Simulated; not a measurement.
Where the default PAW files enter, the runs use the earlier of the program's two default sets.

Inside the gap of an insulator the Bloch states are evanescent, with a wavenumber k + iκ along the transport direction.

Input:

```yaml
crystal:
  lattice:
    - [3.40772, 0.00000, 0.00000]
    - [0.00000, 3.40772, 0.00000]
    - [1.70386, 1.70386, 2.40963]
  atoms:
    - { symbol: B, position: [0.75000, 0.25000, 0.50000] }
    - { symbol: As, position: [0.00000, 0.00000, 0.00000] }
```

Space group of this cell: F-43m, zinc blende. The cell is taken as given; by PBEsol its mean pressure is -4.2 GPa.

Transport runs along the normal of the first two printed cell vectors, the (001) plane of the conventional cell.

The gap is the functional's own. No spin-orbit coupling. Mid-gap values are interpolated on the energy grid.

Question: Estimate the band gap and the smallest decay constant κ at mid-gap that PBEsol returns for this system.

Answer: Gap 1.12 eV on a 12×12×12 mesh; κ ≈ 0.16 1/Å, at the zone centre.
